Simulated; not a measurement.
Carrier doping in MgSe

Start from MgSe in the rock salt structure (space group Fm-3m, No. 225; a = 5.4498 Å).

Carriers are added at fixed cell with a uniform background; the Fermi–Dirac width is that of 300 K.

The values are results of Kohn–Sham DFT with the PBEsol functional, run with PAW and 420 eV plane waves, spin-orbit coupling left out, not measurements.

Candidates:
(a) electrons 7.0×10^21 cm⁻³
(b) electrons 7.0×10^20 cm⁻³
(c) electrons 3.0×10^21 cm⁻³

Notes on the quantities. Fermi level from band edge: Fermi level relative to the doped band's edge (positive inside the band; to 0.05 eV).

### Question
Estimate the Fermi level from band edge for each candidate, and list them lowest first.

### Answer
(b) electrons 7.0×10^20 cm⁻³ (+0.40 eV), (c) electrons 3.0×10^21 cm⁻³ (+0.95 eV), (a) electrons 7.0×10^21 cm⁻³ (+1.45 eV)

Charged cell with a jellium background: band edges are those of the host's band count, energies are not comparable with the neutral cell, and many-body gap narrowing is missing. Whether these cells are dynamically stable was not tested.
